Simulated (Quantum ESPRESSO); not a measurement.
# Convergence series on MgZn₃ (P-6m2, 4 atoms in the cell)

```xyz
4
Lattice="2.9772 0.0000 0.0000 -1.4886 2.5783 0.0000 0.0000 0.0000 8.7786" Properties=species:S:1:pos:R:3 pbc="T T T"
Mg     1.4886     0.8594     4.3893
Zn     1.4886     0.8594     0.0000
Zn     0.0000     0.0000     6.6702
Zn     0.0000     0.0000     2.1084
```

Computed with PBEsol, GBRV 1.5 ultrasoft (PBESOL) pseudopotentials (plane waves; Quantum ESPRESSO 7.5).

The starting cell comes from a database of computed structures (which also holds hypothetical and non-ambient phases and stackings), without a prior relaxation at this level. In the base run, with a pressure of about -4 GPa the cell is away from its equilibrium volume at this level.

Held fixed: ecutwfc = 50 Ry; ecutrho = 250 Ry; occupations = smearing; smearing = marzari-vanderbilt; degauss = 0.0073499 Ry; potentials = {Mg: mg_pbesol_v1.4.uspp.F.UPF, Zn: zn_pbesol_v1.uspp.F.UPF}; conv_thr = 1e-10 Ry; mixing_beta = 0.3.

ΔF is the free energy per atom less that of the last row (automatic 20 20 6 0 0 0).

```tsv
K_POINTS	ΔF (meV/atom)	pressure (GPa)	largest force (eV/Å)	k-points	plane waves
automatic 1 1 1 0 0 0	-5211.6	-42.49	0.244	1	2725
automatic 2 2 1 0 0 0	429.9	-8.13	0.891	2	2725
automatic 3 3 1 0 0 0	404.4	-0.11	0.332	3	2725
automatic 4 4 2 0 0 0	0.54	-4.72	0.066	8	2725
automatic 5 5 2 0 0 0	-30.7	-5.26	0.198	10	2730
automatic 6 6 2 0 0 0	34.6	-4.74	0.335	14	2731
automatic 7 7 2 0 0 0	14.1	-4.03	0.218	16	2729
automatic 9 9 3 0 0 0	7.2	-4.72	0.299	24	2726
automatic 10 10 3 0 0 0	9.2	-3.85	0.199	28	2731
automatic 12 12 3 0 0 0	-4.4	-4.33	0.217	38	2733
automatic 12 12 4 0 0 0	-2.3	-4.21	0.229	57	2738
automatic 14 14 4 0 0 0	1.88	-4.08	0.243	72	2737
automatic 20 20 6 0 0 0	0.00	-4.14	0.243	176	2738
```

Largest force within 0.005 eV/Å of the last row: from K_POINTS = automatic 14 14 4 0 0 0 on; the one before it is off by 0.014 eV/Å. Only the last setting checks this, so the series should go further.
